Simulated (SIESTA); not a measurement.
A self-consistent single point of MoSi₂ (I4mm, 3 atoms in the cell) with SIESTA.

Computed with GGA PBE, numerical atomic orbitals DZP, PseudoDojo PBE standard norm-conserving potentials (rewritten from UPF to PSML) in SIESTA.

```xyz
3
Lattice="-1.5970 1.5970 3.9054 1.5970 -1.5970 3.9054 1.5970 1.5970 -3.9054" Properties=species:S:1:pos:R:3 pbc="T T T"
Si     0.0000     0.0000     5.2441
Si     0.0000     0.0000     2.6166
Mo     0.0000     0.0000     0.0000
```

Reference input (self-consistent single point, DFT, GGA PBE, numerical atomic orbitals DZP, PseudoDojo PBE standard norm-conserving potentials (rewritten from UPF to PSML)): XC.functional = GGA; XC.authors = PBE; potentials = PseudoDojo PBE standard; PAO.BasisSize = DZP; PAO.EnergyShift = 0.005 Ry; MeshCutoff = 400 Ry; kgrid.MonkhorstPack = 7 7 7; OccupationFunction = MP; OccupationMPOrder = 0; ElectronicTemperature = 1160.45 K; MaxSCFIterations = 150; SCF.Mixer.Method = Pulay. This run's input differs from it in these lines:

```diff
@@ -29,9 +29,8 @@
 %block kgrid.MonkhorstPack
-    7   0   0  0.0
-    0   7   0  0.0
-    0   0   7  0.0
+   12   0   0  0.0
+    0  12   0  0.0
+    0   0  12  0.0
 %endblock kgrid.MonkhorstPack
-OccupationFunction           MP
-OccupationMPOrder            0
-ElectronicTemperature        1160.45 K
+OccupationFunction           FD
+ElectronicTemperature        116.05 K
```

Output, abridged:

```
        iscf     Eharris(eV)        E_KS(eV)     FreeEng(eV)     dDmax    Ef(eV) dHmax(eV)
   scf:    1    -2106.891732    -2138.084340    -2138.084730  0.647061 -4.158570 12.068591
   scf:    2    -2145.430766    -2143.088903    -2143.088982  0.246980 -4.861846  2.734416
   scf:    3    -2143.348439    -2143.289292    -2143.289456  0.078076 -5.098062  0.431664
   scf:    4    -2143.325001    -2143.312909    -2143.313082  0.099553 -5.125224  0.361377
   scf:    5    -2143.166340    -2143.267674    -2143.267844  0.057422 -5.365726  1.162823
   scf:    6    -2143.321938    -2143.316646    -2143.316810  0.036388 -5.191274  0.088391
   scf:    7    -2143.316929    -2143.316798    -2143.316962  0.001053 -5.195167  0.061020
   scf:    8    -2143.316941    -2143.316875    -2143.317039  0.000765 -5.198592  0.041210
   scf:    9    -2143.316957    -2143.316938    -2143.317102  0.001291 -5.204218  0.001291
   scf:   10    -2143.316939    -2143.316939    -2143.317102  0.000045 -5.204484  0.000295
SCF Convergence by DM+H criterion
max |DM_out - DM_in|         :     0.0000445063
max |H_out - H_in|      (eV) :     0.0002948808
SCF cycle converged after 10 iterations

Using DM_out to compute the final energy and forces

siesta: E_KS(eV) =            -2143.3169

siesta: E_KS - E_eggbox =     -2143.3169

siesta: Atomic forces (eV/Ang):
     1    0.000090    0.000090   -0.602559
     2   -0.000346   -0.000346    0.244137
     3   -0.000013   -0.000013    0.357672
   Tot   -0.000268   -0.000268   -0.000750
   Max    0.602559
   Res    0.247343    sqrt( Sum f_i^2 / 3N )
   Max    0.602559    constrained

Stress tensor Voigt[x,y,z,yz,xz,xy] (kbar):      -51.55      -51.55      -64.96        0.01        0.01        0.05
(Free)E + p*V (eV/cell)    -2141.9241
Target enthalpy (eV/cell)    -2143.3171

   [... lines left out ...]
siesta: FreeEng =     -2143.317102
   [... lines left out ...]
siesta:    -0.032174    0.000028    0.000006
siesta:     0.000028   -0.032174    0.000006
siesta:     0.000006    0.000006   -0.040548

siesta: Cell volume =         39.839967 Ang**3

siesta: Pressure (static):
siesta:                Solid            Molecule  Units
siesta:           0.00038082          0.00061038  Ry/Bohr**3
siesta:           0.03496556          0.05604265  eV/Ang**3
siesta:          56.02100764         89.79022626  kBar
```

The run converged in 10 iterations. Against the reference run the free energy goes up by 1.1 meV/atom, the pressure moves little (5.58 to 5.60 GPa) and the largest force goes from 0.625 to 0.603 eV/Å.

The starting cell has typed, rounded lattice constants, without a prior relaxation at this level. Its lattice was rescaled by up to half a per cent. One atom was moved a little off its site on purpose. Spin polarisation is off. Values carry the incompleteness of an atom-centred basis. With a pressure of about 6 GPa the cell is away from its equilibrium volume at this level.

Cost on one core of a shared machine: roughly 90 s.
